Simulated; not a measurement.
## Thickness series in AlRh

Start from AlRh in the CsCl type structure (space group Pm-3m, No. 221; a = 2.972 Å; a cell from a computed database, its experimental status unchecked). Axes: x, y, z lie along the cube axes.

Free-standing slabs (2 atom(s) a layer) normal to [110] with 15 Å of vacuum; in-plane cell held at bulk.

The values are results of plane-wave PAW DFT at the PBEsol level (unnamed code 420 eV), spin-orbit coupling left out, not measurements.

Notes on the quantities. excess energy per area of both faces: slab less bulk energy over the cell's area: twice a surface energy; uncertain by up to 0.2 J/m²; layer's space group: with vacuum.

| case | excess energy per area of both faces | layer's space group | thickness between the outermost nuclei |
|---|---|---|---|
| 1 layer | – | Pmmm (No. 47) | – |
| 2 layers | … | Pmma (No. 51) | 2.13 Å |
| 3 layers | … | Pmmm (No. 47) | 4.29 Å |
| 4 layers | … | Pmma (No. 51) | 6.43 Å |
| 5 layers | 4.1 J/m² | Pmmm (No. 47) | 8.57 Å |
| 6 layers | 4.1 J/m² | Pmma (No. 51) | 10.67 Å |
| 7 layers | 4.1 J/m² | Pmmm (No. 47) | 12.78 Å |

Q: Fill in the withheld entries from the trend.

A: 
- 2 layers, excess energy per area of both faces: 4.49 J/m²
- 3 layers, excess energy per area of both faces: 4.3 J/m²
- 4 layers, excess energy per area of both faces: 4.2 J/m²

The excess energy carries the mismatch between the slab's and the bulk's meshes. No phonon test of stability was made. The final runs are not spin-polarised.
